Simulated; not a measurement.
Time series of an NVE run of composition Si15B, cell Si60B4, held well above this temperature first [in the run: it was liquid; density 2.47 g/cm³]. The numbers are results of PBE (plane waves, PAW), not measurements. Free energies are counted from the first row's. On the run's last frame a denser k-mesh moved the forces by 0.097 eV/Å rms, the static pressure by 0.13 GPa and the free energy by 4 meV/atom, which is about how far such values are converged.

```tsv
t (fs)	F − F0 (eV)	E_kin (eV)	P (GPa)
0.0	0.000	18.606	-1.00
144.0	3.594	15.010	1.24
288.0	-0.841	19.439	0.63
432.0	0.167	18.434	-0.36
576.0	0.114	18.493	-0.58
720.0	2.595	16.010	0.50
864.0	2.870	15.737	1.91
1008.0	2.240	16.364	0.52
1152.0	2.527	16.077	-1.15
1296.0	0.524	18.079	2.00
1440.0	2.461	16.147	-0.07
1584.0	1.825	16.775	3.21
1728.0	0.979	17.626	0.94
1872.0	1.551	17.049	-0.09
2016.0	1.279	17.325	1.17
2160.0	0.390	18.216	0.89
2304.0	1.132	17.471	-0.91
2448.0	2.023	16.584	1.14
2592.0	0.907	17.700	0.71
2736.0	2.735	15.865	-0.10
2880.0	0.611	17.994	0.18
3024.0	2.910	15.692	3.44
3168.0	1.982	16.623	1.21
3312.0	0.732	17.871	-1.00
3456.0	0.927	17.674	0.66
3600.0	3.464	15.138	0.23
3744.0	0.769	17.831	0.54
3888.0	1.368	17.235	-0.51
4032.0	3.266	15.340	2.11
4176.0	1.542	17.060	1.44
4320.0	2.405	16.198	2.79
4464.0	1.706	16.903	0.09
4608.0	2.337	16.268	2.23
4752.0	2.730	15.876	2.69
4896.0	1.420	17.190	-0.05
5040.0	1.468	17.138	2.06
5184.0	2.063	16.542	1.16
5328.0	0.770	17.833	-0.74
5472.0	0.382	18.219	0.44
5616.0	2.140	16.467	-0.60
5760.0	2.122	16.482	-0.49
5904.0	1.608	16.997	0.81
6048.0	1.543	17.057	0.40
6192.0	-0.707	19.307	-0.56
6336.0	1.624	16.979	0.48
6480.0	1.767	16.838	1.62
6624.0	3.093	15.514	0.09
6768.0	3.357	15.249	-0.19
6912.0	3.343	15.261	1.48
7056.0	2.081	16.528	0.54
7200.0	1.729	16.874	-0.10
```

**Question.** Estimate the mean temperature and pressure of the run and judge its energy conservation.

**Answer.** With 3N − 3 = 189 degrees of freedom, T = 2⟨E_kin⟩/((3N − 3)k_B) = 2078 ± 11 K over all steps; mean pressure 0.66 ± 0.12 GPa; F + E_kin drifts by 0.00 meV/atom per ps, negligible against the kinetic energy.
